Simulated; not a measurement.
Data:

```yaml
crystal:
  lattice:
    - [0.00000, 2.94289, 2.94289]
    - [3.01440, 0.00000, 2.94289]
    - [3.01440, 2.94289, 0.00000]
  atoms:
    - { symbol: S, position: [0.75000, 0.75000, 0.75000] }
    - { symbol: Cd, position: [0.00000, 0.00000, 0.00000] }
```

No spin polarisation.

Computed with PBE/PAW, no spin-orbit coupling, earlier PAW set. Settings: 10×10×10 k-points, 0.05 eV Fermi–Dirac smearing.

Task: Estimate the electron mass.

Result: 0.12 mₑ (at Γ).

Task: Predict the band gap.

Result: 1.01 eV.

Task: Estimate the valence-band top at Γ (three highest levels, from the VBM).

Result: 0.00, 0.00, -0.07 eV.

Load acts through the strain it causes; cell and atoms are relaxed under it. Masses are band curvatures over ±0.01 Å⁻¹ around the edge. Beyond what the load breaks, stability against distortions was not tested. The cell was made from CdS in the zinc blende structure (space group F-43m, No. 216) by this change: uniaxial stress, 0.5 GPa tension along x.
